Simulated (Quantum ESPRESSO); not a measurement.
Quantum ESPRESSO 7.5, DFT, PBE, plane waves, SSSP 1.1.2 efficiency PBE: cubic BN (B16N16), 32 atoms. Basis and mesh were picked for this test and aren't claimed converged.

```
Property                                            Value
------------------------  -------------------------------
cell                      7.23, 7.23, 3.62 Å; 90, 90, 90°
task                                                  scf
k mesh                                              2×2×4
ecutwfc                                             45 Ry
ecutrho                                            360 Ry
occupations                                         fixed
conv_thr                                       3.2e-08 Ry
tprnfor                                              true
tstress                                             false
k-point pools (-nk)                                     2
diagonalization                           david (default)
k-points computed                                       9
bands                                                  64
electrons                                             128
G-vectors of the density                           147257
FFT grid                                         90×90×45
symmetry operations                                     8
```

One run each.

All on 8 ranks. Base settings, kept where nothing else is said: mixing_mode = plain (default), mixing_beta = 0.7 (default), mixing_ndim = 8 (default). The settings tried:
- mixing_ndim = 2
- mixing_beta = 0.1
- mixing_mode = TF, mixing_beta = 0.2
- mixing_beta = 0.2
- mixing_beta = 0.4
- mixing_mode = local-TF, mixing_beta = 0.1
- mixing_mode = local-TF, mixing_beta = 0.4
- mixing_ndim = 16
- mixing_beta = 1
- the base settings
- mixing_ndim = 4
- mixing_mode = TF
- mixing_mode = TF, mixing_beta = 0.4
- mixing_mode = TF, mixing_beta = 1
- mixing_mode = TF, mixing_beta = 0.1
- mixing_mode = local-TF
- mixing_mode = local-TF, mixing_beta = 0.2

Task: Name the extremes by SCF iterations: fewest, most, and any that don't converge.

Result: Fewest SCF iterations, with those close behind: mixing_mode = TF (11); mixing_beta = 0.2 (12); mixing_mode = TF, mixing_beta = 1 (12); mixing_mode = TF, mixing_beta = 0.4 (13); mixing_mode = local-TF, mixing_beta = 0.4 (13); mixing_ndim = 2 (13); mixing_mode = TF, mixing_beta = 0.2 (14). Most among those that reach the base run's result: mixing_mode = TF, mixing_beta = 0.1 (29); mixing_mode = local-TF, mixing_beta = 0.1 (28); mixing_beta = 0.1 (27); mixing_beta = 1 (26). All converged.

```json
[
 {"setting": "mixing_mode = TF", "SCF iterations": "11", "end": "converged"},
 {"setting": "mixing_beta = 0.2", "SCF iterations": "12", "end": "converged"},
 {"setting": "mixing_mode = TF, mixing_beta = 1", "SCF iterations": "12", "end": "converged"},
 {"setting": "mixing_mode = TF, mixing_beta = 0.4", "SCF iterations": "13", "end": "converged"},
 {"setting": "mixing_mode = local-TF, mixing_beta = 0.4", "SCF iterations": "13", "end": "converged"},
 {"setting": "mixing_ndim = 2", "SCF iterations": "13", "end": "converged"},
 {"setting": "mixing_mode = TF, mixing_beta = 0.2", "SCF iterations": "14", "end": "converged"},
 {"setting": "mixing_ndim = 4", "SCF iterations": "16", "end": "converged"},
 {"setting": "mixing_mode = local-TF", "SCF iterations": "17", "end": "converged"},
 {"setting": "mixing_beta = 0.4", "SCF iterations": "19", "end": "converged"},
 {"setting": "the base settings", "SCF iterations": "20", "end": "converged"},
 {"setting": "mixing_ndim = 16", "SCF iterations": "22", "end": "converged"},
 {"setting": "mixing_mode = local-TF, mixing_beta = 0.2", "SCF iterations": "23", "end": "converged"},
 {"setting": "mixing_beta = 1", "SCF iterations": "26", "end": "converged"},
 {"setting": "mixing_beta = 0.1", "SCF iterations": "27", "end": "converged"},
 {"setting": "mixing_mode = local-TF, mixing_beta = 0.1", "SCF iterations": "28", "end": "converged"},
 {"setting": "mixing_mode = TF, mixing_beta = 0.1", "SCF iterations": "29", "end": "converged"}
]
```
